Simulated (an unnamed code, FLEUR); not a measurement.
A FLEUR input for a self-consistent single point of Co (Fm-3m, 1 atom in the cell) (DFT, LDA (Perdew-Zunger), all-electron FLAPW (FLEUR), scalar-relativistic valence):

Input of the input generator:

```
Co crystal
&input film=f /
-0.0000000000 3.2223005165 3.2223005165
3.2223005165 -0.0000000000 3.2223005165
3.2223005165 3.2223005165 -0.0000000000
1.0
1.0 1.0 1.0

1
27 0.0000000000 0.0000000000 0.0000000000 : 3.00

&comp jspins=2 /
&exco xctyp='pz' /
&kpt div1=13 div2=13 div3=13 /
&end /
```

```xml
<?xml version="1.0" encoding="UTF-8" standalone="no"?>
<fleurInput fleurInputVersion="0.39">
   <comment>
      Co crystal                                                                                          
   </comment>
   <calculationSetup>
      <cutoffs Kmax="3.6" Gmax="12.6" GmaxXC="12.6" numbands="0"/>
      <scfLoop itmax="100" minDistance="0.00001" maxIterBroyd="15" imix="Anderson" alpha="0.05" precondParam="0.0" spinf="2.0"/>
      <coreElectrons ctail="T" frcor="F" kcrel="0" coretail_lmax="0"/>
      <xcFunctional name="pz" relativisticCorrections="F"/>
      <magnetism jspins="2"/>
      <soc l_soc="F" theta="0.0" phi="0.0" spav="F"/>
      <expertModes spex="0" secvar="F"/>
      <geometryOptimization l_f="T" forcealpha="1.0" forcemix="BFGS" epsdisp="0.00001" epsforce="0.00001"/>
      <ldaU l_linMix="F" mixParam="0.05" spinf="1.0"/>
   </calculationSetup>
   <cell>
      <bzIntegration valenceElectrons="15.0" mode="hist" fermiSmearingEnergy="0.00367493">
         <kPointListSelection listName="default-1"/>
         <!-- k-points included here -->
         <xi:include xmlns:xi="http://www.w3.org/2001/XInclude" href="kpts.xml"> </xi:include>
      </bzIntegration>
      <!-- symmetry operations included here -->
      <xi:include xmlns:xi="http://www.w3.org/2001/XInclude" href="sym.xml"> </xi:include>
      <bulkLattice scale="1.0">
         <bravaisMatrix>
            <row-1>    0.0000000000000000     3.2223005164999998     3.2223005164999998</row-1>
            <row-2>    3.2223005164999998     0.0000000000000000     3.2223005164999998</row-2>
            <row-3>    3.2223005164999998     3.2223005164999998     0.0000000000000000</row-3>
         </bravaisMatrix>
      </bulkLattice>
   </cell>
   <atomSpecies>
      <species name="Cobalt (Co3.000" element="Co" atomicNumber="27">
         <mtSphere radius="2.17" gridPoints="751" logIncrement="0.016"/>
         <atomicCutoffs lmax="8" lnonsphr="6"/>
         <electronConfig flipSpins="F">
            <coreConfig>(1s1/2) (2s1/2) (2p1/2) (2p3/2) (3s1/2)</coreConfig>
            <valenceConfig>(3p1/2) (3p3/2) (4s1/2) (3d3/2) (3d5/2)</valenceConfig>
            <stateOccupation state="(3d3/2)" spinUp="2.0" spinDown="0.8"/>
            <stateOccupation state="(3d5/2)" spinUp="3.0" spinDown="1.2"/>
         </electronConfig>
         <energyParameters s="4" p="4" d="3" f="4"/>
         <lo type="SCLO" l="1" n="3" eDeriv="0"/>
      </species>
   </atomSpecies>
   <atomGroups>
      <atomGroup species="Cobalt (Co3.000">
         <relPos label="                   1">.0000000000 .0000000000 .0000000000</relPos>
         <force calculate="T" relaxXYZ="TTT"/>
      </atomGroup>
   </atomGroups>
   <output dos="F" band="F" slice="F">
      <checks vchk="F" cdinf="F"/>
      <bandDOS minEnergy="-.5*Htr" maxEnergy="0.5*Htr" sigma="0.015" storeEVData="T"/>
      <vacuumDOS vacdos="F" integ="F" star="F" nstars="0" locx1="0.0" locy1="0.0" locx2="0.0" locy2="0.0" nstm="0" tworkf="0.0"/>
      <unfoldingBand unfoldBand="F" supercellX="1" supercellY="1" supercellZ="1"/>
      <plotting iplot="0" polar="F">
         <plot TwoD="T" vec1="  1.0  0.0  0.0" vec2="  0.0  1.0  0.0" vec3="  0.0  0.0  1.0" zero="  0.0  0.0  0.0" file="plot"/>
      </plotting>
      <chargeDensitySlicing numkpt="0" minEigenval="0.0" maxEigenval="0.0" nnne="0" pallst="F"/>
      <specialOutput eonly="F"/>
      <magneticCircularDichroism mcd="F" energyLo="-10.0" energyUp="0.0"/>
   </output>
  <!-- We include the file relax.xml here to enable relaxations (see documentation) -->
  <xi:include xmlns:xi="http://www.w3.org/2001/XInclude" href="relax.xml"> <xi:fallback/> </xi:include>
</fleurInput>
```

Q: Give the unnamed-code input for the same structure, mesh, smearing and functional.

A: This is the input that was run; spellings and numerical settings could be chosen otherwise.

Unnamed-code input:
```yaml
crystal:
  lattice:
    - [0.000000, 1.705168, 1.705168]
    - [1.705168, 0.000000, 1.705168]
    - [1.705168, 1.705168, 0.000000]
  atoms:
    - { symbol: Co, position: [0.000000, 0.000000, 0.000000], spin: 3.0 }
basis:
  ecutwfc: 420.0
kpoints:
  mp_grid:
    grid: [13, 13, 13]
hamiltonian:
  xc: lda
  pseudopotentials:
    kind: paw
magnetization:
  spin_polarized: true
scf:
  occupations:
    method: fermi_dirac
    width: 0.1
output:
  forces: true
  eigenvalues: true
  stress: true
```

Basis, cutoffs, solver keys and any potentials are the target program's own. This input uses DFT, LDA (PW92), plane waves, default PAW files made with PBE. LDA parametrisations can differ slightly between programs. Both were run: size of the net moment 1.46 μB/atom in FLEUR and 1.53 in the unnamed code.

On FLEUR: the starting cell comes from a database of computed structures (which also holds hypothetical and non-ambient phases and stackings), without a prior relaxation at this level. Its lattice was rescaled by a random factor within 2.5 % of one. For this run, on top of that: lattice scaled by 0.98. With one magnetic atom in the cell only a parallel order is possible. Values depend on the basis (sphere radii, cutoffs, local orbitals), which need not be converged.

On the unnamed code: the starting cell comes from a database of computed structures (which also holds hypothetical and non-ambient phases and stackings), without a prior relaxation at this level. Its lattice was rescaled by a random factor within 2.5 % of one. For this run, on top of that: lattice scaled by 0.98. With one magnetic atom in the cell only a parallel order is possible. With a pressure of about 4 GPa the cell is away from its equilibrium volume at this level.
